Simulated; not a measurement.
**A constructed model of the (110) surface of bcc W, a layer of Cu in place of the third plane (bottom of the slab: a bare face, its two planes held)**

Calculation: PBE (plane waves to 420 eV, PAW).

Slab: 6 atoms, 10.9 Å thick at the start with caps and adatoms (thin: gaps and levels are the slab's own); k 14x14x1, smearing 0.1 eV, dipole-corrected; 2 atoms held, the rest relaxed; held to the start's symmetry, so lower structures may exist; no spin, no spin-orbit, no U. In PBE it is, or lies within 0.01 eV a 1x1 cell of, the lowest of the 2 structures of its composition computed so far; not every plane was tried for the Cu, nor were larger cells, so lower arrangements may exist.

```
Property                                             Value
-----------------------------  ---------------------------
work function of the top face                      4.70 eV
cost                           very roughly 3 core-minutes
```
